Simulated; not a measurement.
This concerns the strain energy of SiC, cell A over cell B. The value is E(A) − E(B), in meV per atom.

A: SiC (2H, wurtzite, P6₃mc), 4 atoms in the cell, strained: lattice held at the given values, k-point mesh 12×12×6 on the run's own vectors.
```yaml
crystal:
  lattice:
    - [2.95057, 0.00000, 0.00000]
    - [-1.47528, 2.55527, 0.00000]
    - [0.00000, 0.00000, 5.14616]
  atoms:
    - { symbol: Si, position: [0.33333, 0.66667, 0.50328] }
    - { symbol: Si, position: [0.66667, 0.33333, 0.00328] }
    - { symbol: C, position: [0.33333, 0.66667, 0.87172] }
    - { symbol: C, position: [0.66667, 0.33333, 0.37172] }
```

B: SiC (2H, wurtzite, P6₃mc), 4 atoms in the cell, strained: lattice held at the given values, k-point mesh 11×11×6 on the run's own vectors.
```yaml
crystal:
  lattice:
    - [3.07351, 0.00000, 0.00000]
    - [-1.53676, 2.66174, 0.00000]
    - [0.00000, 0.00000, 5.04525]
  atoms:
    - { symbol: Si, position: [0.33333, 0.66667, 0.49960] }
    - { symbol: Si, position: [0.66667, 0.33333, 0.99960] }
    - { symbol: C, position: [0.33333, 0.66667, 0.87540] }
    - { symbol: C, position: [0.66667, 0.33333, 0.37540] }
```

All numbers come from an electronic-structure code, plane waves with PAW, its PAW set soft_1, cutoff 420 eV, 500 eV for r2SCAN. The structures are at rest with PBE, within the held lattices; other levels are single points on them. HSE06 runs on coarser k-point meshes, mended by the PBE difference between the two meshes. Neutral cells; Fermi-Dirac smearing of at most 0.05 eV in the solids, energies taken to zero width. The lattices are those relaxed with PBE or held as stated, so at other levels the solids can be strained, which adds to the spread. A dispersion term (D3(BJ), or D4 for r2SCAN) was computed beside these levels and is taken off wherever the name lacks it. Static lattices, no vibrational contributions. No phonons were computed, so the higher form may be unstable once its symmetry is let go.

Question: Predict the value from HSE06.

Answer: 72 meV/atom for A less B, so SiC (2H, wurtzite, P6₃mc) (B) lies lower.

Question: How does the value move with the functional?

Answer: 
```json
[
 {"Level": "PBE", "value (meV/atom)": "87", "less HSE06": "15"},
 {"Level": "r2SCAN", "value (meV/atom)": "76", "less HSE06": "4"}
]
```

The levels shown span 15 meV/atom, from HSE06 (72) to PBE (87).
